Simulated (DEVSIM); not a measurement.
Device: double heterostructure, Ge between p- and n-type Si, at 300 K.

Layer 1 from the left is Si, thickness (μm) 0.260, Na (cm⁻³) 1.6e18, τn (s) 1.5e-5, τp (s) 1.5e-6. Layer 2 from the left is Ge, thickness (μm) 0.0530, Nd (cm⁻³) 1.3e15, τn (s) 1.5e-6, τp (s) 1.5e-6. Layer 3 from the left is Si, thickness (μm) 0.880, Nd (cm⁻³) 2.9e17, τn (s) 1.5e-6, τp (s) 1.5e-6.

Left contact: ohmic. Right contact: ohmic. Voltage is applied to the left contact. Recombination: SRH at mid-gap, radiative. Mobility is constant in doping.

The device is made up for the run: typed textbook-type constants, with dimensions and the other settings drawn at random. Values at 300 K.

Si: gap (eV) 1.124, affinity (eV) 4.05, permittivity 11.7, Nc (cm⁻³) 2.86e19, Nv (cm⁻³) 3.1e19, μn (cm²/Vs) 1417, μp (cm²/Vs) 470, B (cm³/s) 4.7e-15. Ge: gap (eV) 0.664, affinity (eV) 4, permittivity 16, Nc (cm⁻³) 1.04e19, Nv (cm⁻³) 6e18, μn (cm²/Vs) 3900, μp (cm²/Vs) 1900, B (cm³/s) 6.4e-14.

DEVSIM, 1D drift-diffusion, Boltzmann statistics, complete ionisation; no tunnelling, impact ionisation, image-force lowering or self-heating. Band offsets follow the typed affinities; no thermionic-emission limit at abrupt steps, no polarisation charge.

Question: What does the simulation give for the potential step across the device at zero bias, the dark forward voltage at 1 A/cm², the dark forward voltage at 100 A/cm²?

Answer: potential step across the device at zero bias 0.929 V; dark forward voltage at 1 A/cm² 0.594 V; dark forward voltage at 100 A/cm² 0.737 V.
